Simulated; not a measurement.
Consider the following.

A slab with vacuum along the third vector:

```
CELL_PARAMETERS angstrom
      3.60437     0.00000     0.00000
      0.00000     5.26406     0.00000
      0.00000     0.00000    27.00000
ATOMIC_POSITIONS crystal
  Hf 0.50000 0.43951 0.30702
  O  0.00000 0.22339 0.29338
  O  0.00000 0.69017 0.29615
  Hf 0.00000 0.95312 0.35181
  O  0.50000 0.17115 0.36082
  O  0.50000 0.68531 0.36470
  Hf 0.50000 0.56658 0.43828
  O  0.00000 0.38182 0.43799
  O  0.00000 0.87491 0.43027
  Hf 0.00000 0.07634 0.50000
  O  0.50000 0.27657 0.50000
  O  0.50000 0.78868 0.50000
  Hf 0.50000 0.56658 0.56172
  O  0.00000 0.38182 0.56201
  O  0.00000 0.87491 0.56973
  Hf 0.00000 0.95312 0.64819
  O  0.50000 0.17115 0.63918
  O  0.50000 0.68531 0.63530
  Hf 0.50000 0.43951 0.69298
  O  0.00000 0.22339 0.70662
  O  0.00000 0.69017 0.70385
```

Slab: 21 atoms, Hf7O14, 10.8 Å thick at the start; k 4x3x1, smearing 0.025 eV, dipole-corrected; single point; on the structure that PBE left under its start's symmetry; no spin, no spin-orbit, no U.

Q: What is the computed electron affinity (the ionisation potential less the bulk band gap) (unnamed code with HSE06, at the PBE geometry)?

A: 1.37 eV

Q: Give the ionisation potential (bulk valence edge below the top vacuum level) at the level HSE06, at the PBE geometry.

A: 7.68 eV

Q: Predict the surface energy (mean of both faces) from HSE06, at the PBE geometry.

A: 1.42 J/m^2
